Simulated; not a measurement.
**NiS2 under a change: isotropic strain +0.53 %**

Consider NiS₂ (space group Pnnm, No. 58; a = 4.523 Å, b = 5.488 Å, c = 3.481 Å; non-magnetic; a cell from a computed database, its experimental status unchecked).

Perturbation: the cell is scaled by 1.0053 in all directions, atoms relaxed at fixed cell.

Computed with PBEsol (plane waves to 420 eV, PAW, without spin-orbit coupling). k-mesh 10×9×13 (Γ-centred); smearing 0.05 eV (Fermi–Dirac).

```tsv
quantity	base	changed	shift
shortest interatomic distance	2.099 Å	2.104 Å	+0.005 Å
energy relative to the base (free energy F)	0 meV/atom	+1.4 meV/atom	+1.4 meV/atom
pressure (mean of the normal stresses, compression positive)	0.0 GPa	-1.9 GPa	-1.9 GPa
band gap	zero	zero	–
```

No phonon test of stability was made. Seeded moments were not kept for the base. The base started in P2_1 and relaxed to Pnnm at this level. The final runs are not spin-polarised. NiS2 has a high density of states at the Fermi level and may be magnetic at this level.

The program is an electronic-structure code.
